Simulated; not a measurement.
Subject: the formation energy of AgI (wurtzite, P6₃mc) from the elements. Reaction: I (Cmce) + Ag (fcc) → AgI (wurtzite). Negative: the products are lower in energy. The value is per atom of the solid.

AgI (wurtzite, P6₃mc), 4 atoms in the cell, strained: lattice held at the given values, k-point mesh 7×7×4 on the run's own vectors.
```
AgI
1.0
    4.65856     0.00000     0.00000
   -2.32928     4.03443     0.00000
    0.00000     0.00000     7.55274
Ag I
2 2
Cartesian
  0.00000   2.68962   0.00940
  2.32928   1.34481   3.78577
  0.00000   2.68962   2.85988
  2.32928   1.34481   6.63625
```

I (Cmce), 4 atoms in the cell, k-point mesh 10×10×4 on the run's own vectors. Conventional cell: a = 7.3477 Å, b = 4.4864 Å, c = 9.6503 Å, α = 90.00°, β = 90.00°, γ = 90.00°.

Ag (fcc, Fm-3m), 1 atom in the cell, k-point mesh 26×26×26 on the run's own vectors. Conventional cell: a = b = c = 4.073 Å, α = β = γ = 90.00°.

Plane-wave PAW calculations with the program, its default PAW set, cutoff 420 eV, 500 eV for r2SCAN. The structures are at rest with PBE+D3(BJ), within the held lattices; other levels are single points on them. HSE06 runs on coarser k-point meshes, mended by the PBE difference between the two meshes. Some cells are metallic or hold partly filled levels, where a hybrid on a coarse mesh is less sure. Neutral cells; Fermi-Dirac smearing of at most 0.10 eV in the solids, energies taken to zero width. The lattices are those relaxed with PBE+D3(BJ) or held as stated, so at other levels the solids can be strained, which adds to the spread. A dispersion term (D3(BJ), or D4 for r2SCAN) was computed beside these levels and is taken off wherever the name lacks it. Static lattices, no vibrational contributions. Spin-orbit coupling is left out.

**Question.** Predict the value from r2SCAN.

**Answer.** -0.32 eV/atom, for I (Cmce) + Ag (fcc) → AgI (wurtzite).

**Question.** List the value at the remaining levels and say how far they part.

**Answer.** 
```
Level       value (eV/atom)  less r2SCAN
----------  ---------------  -----------
PBE+D3(BJ)            -0.14         0.18
r2SCAN+D4             -0.28         0.04
HSE06                 -0.45        -0.13
```

The levels span 0.31 eV/atom, from HSE06 (-0.45) to PBE+D3(BJ) (-0.14).
